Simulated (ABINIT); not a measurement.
**ABINIT run on RbSr₃ (I4/mmm, 4 atoms in the cell): self-consistent single point**

Method of the run: PBEsol, norm-conserving pseudopotentials (PseudoDojo nc-sr-04 PBEsol standard) (plane waves; ABINIT 10.0.3).

The input file:

```
# RbSr3, PseudoDojo nc-sr-04 PBEsol standard
pp_dirpath "./"
pseudos "Rb.upf, Sr.upf"
acell 3*1.0
rprim
        -5.8404820471    5.8404820471   12.0489032192
         5.8404820471   -5.8404820471   12.0489032192
         5.8404820471    5.8404820471  -12.0489032192
natom 4
ntypat 2
znucl 37 38
typat 1 2 2 2
xcart
         0.0000000000    0.0000000000    0.0000000000
         0.0000000000    5.8404820471    6.0244516096
         5.8404820471    0.0000000000    6.0244516096
         0.0000000000    0.0000000000   12.0489032192
ecut 925 eV
ixc -116133
occopt 3
tsmear 0.00367493
nband 27
kptopt 1
ngkpt 5 5 5
nshiftk 1
shiftk 0 0 0
nstep 80
toldfe 1.0e-09
prtwf 0
prtden 0
enunit 2
```

Output, abridged:

```
 Symmetries : space group I4/m m m (#139); Bravais tI (body-center tetrag.)

 -outvars: echo values of preprocessed input variables --------
            acell      1.0000000000E+00  1.0000000000E+00  1.0000000000E+00 Bohr
             ecut      3.39931260E+01 Hartree
           enunit           2
              ixc     -116133
         kptrlatt        5    0    0      0    5    0      0    0    5
          kptrlen      5.84048205E+01
            natom           4
            nband          27
            ngfft          80      80      80
             nkpt          18
            nstep          80
             nsym          16
           ntypat           2
           occopt           3
            rprim     -5.8404820471E+00  5.8404820471E+00  1.2048903219E+01
                       5.8404820471E+00 -5.8404820471E+00  1.2048903219E+01
                       5.8404820471E+00  5.8404820471E+00 -1.2048903219E+01
          spgroup         139
           toldfe      1.00000000E-09 Hartree
           tsmear      3.67493000E-03 Hartree
            typat      1  2  2  2
             xred      0.0000000000E+00  0.0000000000E+00  0.0000000000E+00
                       7.5000000000E-01  2.5000000000E-01  5.0000000000E-01
                       2.5000000000E-01  7.5000000000E-01  5.0000000000E-01
                       5.0000000000E-01  5.0000000000E-01  0.0000000000E+00
            znucl       37.00000   38.00000

== DATASET  1 ==================================================================

 Real(R)+Recip(G) space primitive vectors, cartesian coordinates (Bohr,Bohr^-1):
 R(1)= -5.8404820  5.8404820 12.0489032  G(1)=  0.0000000  0.0856094  0.0414976
 R(2)=  5.8404820 -5.8404820 12.0489032  G(2)=  0.0856094  0.0000000  0.0414976
 R(3)=  5.8404820  5.8404820-12.0489032  G(3)=  0.0856094  0.0856094  0.0000000
 Unit cell volume ucvol=  1.6440117E+03 bohr^3
 Angles (23,13,12)=  1.32867475E+02  1.32867475E+02  6.88623475E+01 degrees

 getcut: wavevector=  0.0000  0.0000  0.0000  ngfft=  80  80  80
         ecut(hartree)=     33.993   => boxcut(ratio)=   2.08671

12 -116133 2 -1 2280                          pspcod,pspxc,lmax,lloc,mmax
     nproj     2     2     2

12 -116133 2 -1 1834                          pspcod,pspxc,lmax,lloc,mmax
     nproj     2     2     2

   2.80322429E+03                                ecore*ucvol(ha*bohr**3)

_setup2: Arith. and geom. avg. npw (full set) are   15563.192   15563.185

--- !BeginCycle
solver: {iscf: 7, nstep: 80, nline: 4, wfoptalg: 0, }
tolerances: {toldfe: 1.00E-09, }
...

     iter   Etot(hartree)      deltaE(h)  residm     vres2
 ETOT  1  -129.58523385345    -1.296E+02 3.418E-02 1.172E+01
 ETOT  2  -129.62615834786    -4.092E-02 7.040E-03 2.977E+00
 ETOT  3  -129.62626681626    -1.085E-04 7.262E-03 1.159E-01
 ETOT  4  -129.62627321565    -6.399E-06 3.295E-03 3.189E-02
 ETOT  5  -129.62627417085    -9.552E-07 1.191E-03 1.648E-03
 ETOT  6  -129.62627422672    -5.587E-08 7.091E-04 3.749E-05
 ETOT  7  -129.62627422867    -1.948E-09 5.529E-04 2.943E-06
 ETOT  8  -129.62627422881    -1.384E-10 2.819E-04 3.106E-07
 ETOT  9  -129.62627422885    -3.831E-11 1.853E-04 7.389E-09

 At SCF step    9, etot is converged :
  for the second time, diff in etot=  3.831E-11 < toldfe=  1.000E-09

 Cartesian components of stress tensor (hartree/bohr^3)
  sigma(1 1)=  1.38407917E-05  sigma(3 2)=  0.00000000E+00
  sigma(2 2)=  1.38407917E-05  sigma(3 1)=  0.00000000E+00
  sigma(3 3)=  1.91230565E-05  sigma(2 1)=  0.00000000E+00

 ----iterations are completed or convergence reached----

 reduced coordinates (array xred) for    4 atoms
       0.000000000000      0.000000000000      0.000000000000
       0.750000000000      0.250000000000      0.500000000000
       0.250000000000      0.750000000000      0.500000000000
       0.500000000000      0.500000000000      0.000000000000
 cartesian forces (eV/Angstrom) at end:
    1      0.00000000000000     0.00000000000000     0.00000000000000
    2      0.00000000000000     0.00000000000000     0.00000000000000
    3     -0.00000000000000    -0.00000000000000    -0.00000000000000
    4     -0.00000000000000    -0.00000000000000    -0.00000000000000
 frms,max,avg= 2.8233152E-28 6.6372586E-28   0.000E+00  0.000E+00  0.000E+00 e/A
 length scales=  1.000000000000  1.000000000000  1.000000000000 bohr
              =  0.529177208590  0.529177208590  0.529177208590 angstroms
 Fermi (or HOMO) energy (hartree) =   0.10975   Average Vxc (hartree)=  -0.26222
 Eigenvalues (hartree) for nkpt=  18  k points:
 kpt#   1, nband= 27, wtk=  0.00800, kpt=  0.0000  0.0000  0.0000 (reduced coord)
  -1.24503   -1.24448   -1.24428   -0.91726   -0.58386   -0.58326   -0.58326   -0.58306
  -0.58306   -0.58218   -0.58035   -0.58033   -0.58033   -0.33440   -0.33440   -0.33430
  -0.00974    0.09589    0.11541    0.12585    0.13392    0.14073    0.14073    0.14230
   0.14230    0.15058    0.17998
      occupation numbers for kpt#   1
   2.00000    2.00000    2.00000    2.00000    2.00000    2.00000    2.00000    2.00000
   2.00000    2.00000    2.00000    2.00000    2.00000    2.00000    2.00000    2.00000
   2.00000    1.95499    0.35245    0.02467    0.00278    0.00044    0.00044    0.00028
   0.00028    0.00003    0.00000
 prteigrs : prtvol=0 or 1, do not print more k-points.

 Fermi (or HOMO) energy (eV) =   2.98638   Average Vxc (eV)=  -7.13529
 Eigenvalues (   eV  ) for nkpt=  18  k points:
 kpt#   1, nband= 27, wtk=  0.00800, kpt=  0.0000  0.0000  0.0000 (reduced coord)
 -33.87911  -33.86406  -33.85850  -24.95995  -15.88757  -15.87140  -15.87140  -15.86591
 -15.86591  -15.84202  -15.79203  -15.79150  -15.79150   -9.09935   -9.09935   -9.09679
  -0.26492    2.60926    3.14059    3.42468    3.64425    3.82950    3.82950    3.87230
   3.87230    4.09761    4.89740
 prteigrs : prtvol=0 or 1, do not print more k-points.

--- !EnergyTerms
comment             : Components of total free energy in Hartree
kinetic             :  3.43651433138445E+01
hartree             :  2.77682993077281E+01
xc                  : -3.16611754415102E+01
Ewald energy        : -7.39292883905749E+01
psp_core            :  1.70511216741498E+00
local_psp           : -1.02129239673289E+02
non_local_psp       :  1.42604421977579E+01
internal            : -1.29620706518629E+02
'-kT*entropy'       : -5.56771022086871E-03
total_energy        : -1.29626274228849E+02
total_energy_eV     : -3.52731030638285E+03
band_energy         : -2.13036675705345E+01
...

-Cartesian components of stress tensor (GPa)         [Pressure= -4.5901E-01 GPa]
- sigma(1 1)=  4.07210081E-01  sigma(3 2)=  0.00000000E+00
- sigma(2 2)=  4.07210081E-01  sigma(3 1)=  0.00000000E+00
- sigma(3 3)=  5.62619653E-01  sigma(2 1)=  0.00000000E+00

 Calculation completed.
```

The run converged in 9 iterations.

The starting cell comes from a database of computed structures (which also holds hypothetical and non-ambient phases and stackings), without a prior relaxation at this level.

Cost on one core of a shared machine: roughly 5 min.
